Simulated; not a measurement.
TiO2 under load (space group I4_1/amd), PBEsol, rigid bands run with an electronic-structure code. Condition of this run: uniaxial stress zz = 3 GPa (compression positive) (the target of the relaxation). Band gap 1.98 eV, N_c = 1.86e19 cm⁻³ and N_v = 1.91e20 cm⁻³ at 300 K, conductivity masses along y (a = (-1.90, 1.90, 4.65) Å; b = (1.90, -1.90, 4.65) Å; c = (1.90, 1.90, -4.65) Å) of 0.403 mₑ (electrons) and 1.98 mₑ (holes). Take k_BT = 0.02585 eV.

**Question.** What thermal injection velocity √(2k_BT/πm) limits a ballistic channel along the direction named?

**Answer.** 8.48e6 cm/s for electrons and 3.82e6 cm/s for holes, a ratio of √(m_h/m_e) = 2.22, for dilute carriers.

**Question.** What built-in voltage has an abrupt junction with N_A = 1e17 and N_D = 1e17 cm⁻³, all dopants ionised?

**Answer.** V_bi = E_g/e − (k_BT/e) ln(N_c N_v/(N_A N_D)) = 1.98 − 0.02585 × 12.78 = 1.65 V, for the computed gap.

**Question.** A film of it is 3 nm thick, with its normal along the direction named. Estimate the confinement energies in an infinite well.

**Answer.** ħ²π²/(2m t²) = 0.376 eV·nm²/(m/mₑ × t²) gives 104 meV for electrons and 21.1 meV for holes, so the gap would widen to about 2.10 eV. Finite barriers and nonparabolic bands lower this, and with several valleys or bands the heaviest mass along the normal sets the lowest level, not this average.

Rigid bands with the computed gap; masses take one relaxation time for all states. Spin-orbit coupling is left out; where it splits the top of the valence band, N_v and the p-type Seebeck coefficient come out somewhat high without it.
